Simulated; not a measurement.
**How the bulk modulus B0 of CoP (model structure, started from the wurtzite type, P6₃mc, No. 186, 4 atoms in the cell) moves with the method**

No measured value is used here.

```csv
level (code),value (GPa),cell (Å³/atom)
LDA,146,11.92
PBEsol,138,12.18
r²SCAN,85.3,14.76
```

Spin-polarised start: LDA, PBEsol, r²SCAN. LDA, PBEsol, r²SCAN: the starting moments vanished in the run, and other orders were not tried. LDA, PBEsol, r²SCAN: the bulk modulus is −V dP/dV from two relaxed cells at ±2 % in volume. Each level is taken at its own relaxed cell, and these cells differ in shape: LDA gives a = 2.76 and c = 7.22 Å, PBEsol 2.78 and 7.28 Å, but r²SCAN 3.29 and 6.30 Å. The r²SCAN value thus belongs to a clearly different structure, and its gap to the other two isn't the functional's effect at one fixed structure. Cutoffs differ between the levels. The program's density-functional and Hartree–Fock values are scalar-relativistic unless marked +SOC, with PAW data made under PBE.

A model structure was made by putting elements into a prototype or built by hand; it is no filed structure, need not be a known phase, and can be a saddle point held by its symmetry.

The program is a code for electronic structure.
